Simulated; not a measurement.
Consider the energy of the reaction as written. Reaction: 1/4 cell B + 3/4 Br (Cmce) → cell A. A negative value means that the right-hand side lies lower.

Cell A: a stack of composition Co5Br built on Co (hcp, P6₃/mmc) (0001), with 5 atoms on that crystal's sites, 6 atoms, hexagonal cell of 2.47 Å (5.3 Å²), symmetry P3m1 within 0.02 Å, 11.3 Å thick under 15 Å of vacuum, in-plane vectors held at the crystal's, which may strain the added film; planes from bottom to top: Co × 5 | Br, its two faces unlike (dipole correction applied), in two parts with no bond between them, 3.4 Å apart at the widest; spin state with PBE: parallel moments, net moment 8.2 μB a cell, k-point mesh 21×21×1.
```
CELL_PARAMETERS angstrom
      2.46924     0.00000     0.00000
      1.23462     2.13843     0.00000
      0.00000     0.00000    25.86986
ATOMIC_POSITIONS crystal
  Co 0.00000 0.00000 0.30006
  Co 0.66667 0.66667 0.37589
  Co 0.00000 0.00000 0.45373
  Co 0.66667 0.66667 0.53156
  Co 0.00000 0.00000 0.60719
  Br 0.33333 0.33333 0.73868
```

Cell B: a slab of Co (hcp, P6₃/mmc) cut along (0001), 21 atoms, hexagonal cell of 4.94 Å (21.1 Å²), symmetry P3m1 within 0.02 Å, 10.0 Å thick under 16 Å of vacuum, in-plane vectors held at the crystal's; planes from bottom to top: Co4 × 5 | Br, its two faces unlike (dipole correction applied); added, foreign or displaced atoms, above the top plane: Br bound to 3 Co at 2.47 Å; spin state with PBE: parallel moments, net moment 32.9 μB a cell, k-point mesh 11×11×1.
```
CELL_PARAMETERS angstrom
      4.93848     0.00000     0.00000
      2.46924     4.27685     0.00000
      0.00000     0.00000    25.86986
ATOMIC_POSITIONS crystal
  Co 0.00002 0.00002 0.30943
  Co 0.49995 0.00002 0.30943
  Co 0.00002 0.49995 0.30943
  Co 0.50000 0.50000 0.30936
  Co 0.83338 0.33331 0.38525
  Co 0.33331 0.33331 0.38525
  Co 0.83333 0.83333 0.38532
  Co 0.33331 0.83338 0.38525
  Co 0.99974 0.99974 0.46329
  Co 0.50053 0.99974 0.46329
  Co 0.99974 0.50053 0.46329
  Co 0.50000 0.50000 0.46303
  Co 0.83489 0.33256 0.54075
  Co 0.33256 0.33256 0.54075
  Co 0.83333 0.83333 0.54111
  Co 0.33256 0.83489 0.54075
  Co 0.99876 0.99876 0.61730
  Co 0.50248 0.99876 0.61730
  Co 0.99876 0.50248 0.61730
  Co 0.50000 0.50000 0.61448
  Br 0.16667 0.16667 0.69480
```

Reference: Br (Cmce), 4 atoms in the cell, k-point mesh 10×10×4 on the run's own vectors. Conventional cell: a = 6.9814 Å, b = 4.1470 Å, c = 8.5786 Å, α = β = γ = 90.00°.

All numbers come from an electronic-structure code, plane waves with PAW, the program's default PAW set, cutoff 420 eV. The structures are at rest with PBE+D3(BJ), within the held lattices; other levels are single points on them. Neutral cells; Fermi-Dirac smearing of at most 0.10 eV in the solids, energies taken to zero width. The lattices are those relaxed with PBE+D3(BJ) or held as stated, so at other levels the solids can be strained, which adds to the spread. Larger cells are relaxed from a start prepared with the learned potential CHGNet till forces fall under 0.03 eV/Å, which some starts already meet. A dispersion term (D3(BJ), or D4 for r2SCAN) was computed beside these levels and is taken off wherever the name lacks it. Space groups of crystals are read within 0.01 Å. Nuclei at rest; no vibrational terms. Cells are local rest points, mostly with their start's symmetry. The d electrons get no Hubbard U. Spin states are those reached from the starting moments, not proven ground states. No correction for cell size. The cells' k-point meshes differ in density, so the last digit is unsettled. Cell A has symmetry P3m1 within 0.02 Å and got no random move, so less symmetric positions, which may lie lower, weren't tried. Cell B has symmetry P3m1 within 0.02 Å and got no random move, so less symmetric positions, which may lie lower, weren't tried.

Question: Estimate the value that PBE+D3(BJ) returns for this input.

Answer: 2.50 eV, for 1/4 cell B + 3/4 Br (Cmce) → cell A.

Question: How does the value move with the functional?

Answer: 
| Method | value (eV) | less PBE+D3(BJ) |
|---|---|---|
| PBE | 2.63 | 0.13 |

The levels shown span 0.13 eV, from PBE+D3(BJ) (2.50) to PBE (2.63).
